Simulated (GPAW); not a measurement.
GPAW 25.7.0, DFT, PBE, plane waves, PAW datasets of gpaw-data 1.0.1: TaRu (from the phase in space group 221, mp-12110), 2 atoms. Basis and mesh were picked for this test and aren't claimed converged.

```json
{
 "cell": "3.18, 3.18, 3.18 Å; 90, 90, 90°",
 "task": "scf",
 "mode.name": "pw",
 "mode.ecut": "350 eV",
 "xc": "PBE",
 "k mesh": "6×6×6",
 "kpts.gamma": "true",
 "occupations.name": "fermi-dirac",
 "occupations.width": "0.1 eV",
 "convergence.density (electrons an electron)": "1e-05",
 "maxiter": "150",
 "parallel.kpt": "2",
 "parallel.band": "1",
 "parallel.domain": "1",
 "parallel.sl_auto": "false",
 "parallel.augment_grids": "true",
 "eigensolver.name": "dav (default)",
 "eigensolver.niter": "2 (default)",
 "mixer.method": "separate (default)",
 "convergence.eigenstates (eV² an electron)": "4e-08 (default)",
 "convergence.energy (eV an electron)": "0.0005 (default)",
 "k-points after symmetry": "20",
 "bands": "22",
 "electrons": "29",
 "plane_waves": "500",
 "coarse_grid": "14*14*14",
 "symmetry_operations": "48"
}
```

Settings of this run: mixer.beta = 0.1, mixer.nmaxold = 1, mixer.weight = 50, mixer.backend = pulay; 2 ranks.

| iteration | energy (eV) | log10 change of eigenstates | log10 change of density |
|---|---|---|---|
| 2 | -20.176243 | -1.52 | -1.25 |
| 3 | -19.994536 | -2.59 | -1.36 |
| 4 | -19.884444 | -2.90 | -1.43 |
| 5 | -19.810813 | -3.04 | -1.50 |
| 6 | -19.761514 | -3.20 | -1.56 |
| 7 | -19.728549 | -3.37 | -1.62 |
| 8 | -19.706539 | -3.54 | -1.68 |
| 9 | -19.691875 | -3.72 | -1.74 |
| 10 | -19.682130 | -3.89 | -1.80 |
| 11 | -19.675673 | -4.06 | -1.86 |
| 12 | -19.671412 | -4.23 | -1.91 |
| 13 | -19.668614 | -4.40 | -1.97 |
| 14 | -19.666789 | -4.56 | -2.02 |
| 15 | -19.665609 | -4.73 | -2.08 |
| … | … | … | … |
| 40 | -19.663930 | -7.97 | -3.32 |
| 41 | -19.663932 | -8.06 | -3.36 |
| 42 | -19.663934 | -8.15 | -3.41 |
| 43 | -19.663936 | -8.24 | -3.46 |
| 44 | -19.663938 | -8.33 | -3.51 |
| 45 | -19.663939 | -8.42 | -3.55 |
| 46 | -19.663940 | -8.50 | -3.60 |
| 47 | -19.663941 | -8.59 | -3.65 |
| … | … | … | … |
| 70 | -19.663945 | -10.60 | -4.71 |
| 71 | -19.663945 | -10.69 | -4.76 |
| 72 | -19.663945 | -10.78 | -4.80 |
| 73 | -19.663945 | -10.87 | -4.85 |
| 74 | -19.663945 | -10.96 | -4.89 |
| 75 | -19.663945 | -11.05 | -4.94 |
| 76 | -19.663945 | -11.14 | -4.98 |
| 77 | -19.663945 | -11.23 | -5.03 |

It converged after 77 SCF iterations.

Which change of one setting makes this cycle converge in far fewer steps?

This is not unique; one that fits is mixer.nmaxold = 10 (12 SCF iterations) or mixer.nmaxold = 5 (15 SCF iterations), all else kept. The first change moves the result by: energy under 0.001 meV/atom. Counts are of single runs.
